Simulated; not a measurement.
Computed paths: interstitial O in polar orthorhombic HfO2, neutral cell

System: interstitial O in polar orthorhombic HfO2 (neutral cell). These are PBE, PAW (plane waves to 420 eV) values and carry that method's errors.

Cell of 96 host sites held at the relaxed PBE lattice; the Γ point alone; Fermi-Dirac width 0.01 eV, spin-restricted; finite-size errors left in. Static, classical nuclei. Spin-orbit coupling is left out. The host's phase is taken as given; its stability against other phases was not computed. The charge state is imposed; whether it is stable for some Fermi level was not computed. Sites that were not tried may lie lower.

Barriers: single points on a 2×2×2 k-point mesh shifted by half a step at the bands' geometries.

```tsv
Route	Start site over the lowest site run (eV)	Hop (Å)	Forward barrier (eV)	Backward barrier (eV)	Neighbours at the start	Neighbours at the saddle	Saddle order	Forward, on the band's own sampling (eV)
several atoms move together, O the farthest	0.00	1.82	0.90	0.90	Hf at 2.08, Hf at 2.12; O at 1.47 Å	Hf at 2.04, Hf at 2.20; O at 1.73, O at 2.03 Å	first order	0.90
```

Paths come from climbing-image nudged elastic band runs.
